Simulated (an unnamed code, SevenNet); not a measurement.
**How the lattice constant a of cubic perovskite LaAlO3 (cubic high-temperature phase) moves with the method**

No measured value is used here.

| level (code) | value (Å) |
|---|---|
| SevenNet-l3i5 (SevenNet) | 3.811 |
| LDA (unnamed code) | ___ |
| PBE (unnamed code) | 3.812 |
| rVV10 (unnamed code) | ___ |
| r²SCAN-D4 (unnamed code) | 3.778 |
| HSE06 (unnamed code) | 3.776 |

Problem. Some entries are withheld; supply them.

Solution. 
- LDA (unnamed code), value (Å): 3.738
- rVV10 (unnamed code), value (Å): 3.827

SevenNet-l3i5, LDA, PBE, rVV10, r²SCAN-D4, HSE06: the relaxation could not lower the start's symmetry, so the cell can be a saddle point above a distorted one. Cutoffs and k meshes differ between the levels. The unnamed code's density-functional and Hartree–Fock values are scalar-relativistic unless marked +SOC, with PAW data made under PBE.

Machine-learned potentials (SevenNet-l3i5) are trained on DFT data, which may include these solids.
